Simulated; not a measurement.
Consider PtAs$_{2}$ (space group Pa-3, No. 205).

```yaml
crystal:
  lattice:
    - [5.98025, 0.00000, 0.00000]
    - [0.00000, 5.98025, 0.00000]
    - [0.00000, 0.00000, 5.98025]
  atoms:
    - { symbol: As, position: [0.38300, 0.38300, 0.38300] }
    - { symbol: As, position: [0.61700, 0.61700, 0.61700] }
    - { symbol: As, position: [0.11700, 0.61700, 0.88300] }
    - { symbol: As, position: [0.88300, 0.38300, 0.11700] }
    - { symbol: As, position: [0.88300, 0.11700, 0.61700] }
    - { symbol: As, position: [0.11700, 0.88300, 0.38300] }
    - { symbol: As, position: [0.61700, 0.88300, 0.11700] }
    - { symbol: As, position: [0.38300, 0.11700, 0.88300] }
    - { symbol: Pt, position: [0.00000, 0.00000, 0.00000] }
    - { symbol: Pt, position: [0.50000, 0.00000, 0.50000] }
    - { symbol: Pt, position: [0.50000, 0.50000, 0.00000] }
    - { symbol: Pt, position: [0.00000, 0.50000, 0.50000] }
```

Cartesian axes are those of the cell as printed.

Level of theory: PBEsol, PAW, cutoff 420 eV, without spin-orbit coupling, earlier PAW set.

Perturbation: uniaxial strain ε_yy = −1.05 %, all other strain components held at zero, atoms relaxed at fixed cell.

Q: Predict the stress tensor and what it implies for the stiffness.

A: Stress of the strained cell less that of the base (GPa, compression positive):
```
   0.78    0.00    0.00
   0.00    3.53    0.00
   0.00    0.00    0.78
```

Then −Δσ_ii/ε with ε = -0.0105 gives relaxed-ion elastic constants: C22 ≈ 336 GPa, C12 ≈ 74 GPa and C23 ≈ 74 GPa.

No phonon test of stability was made.
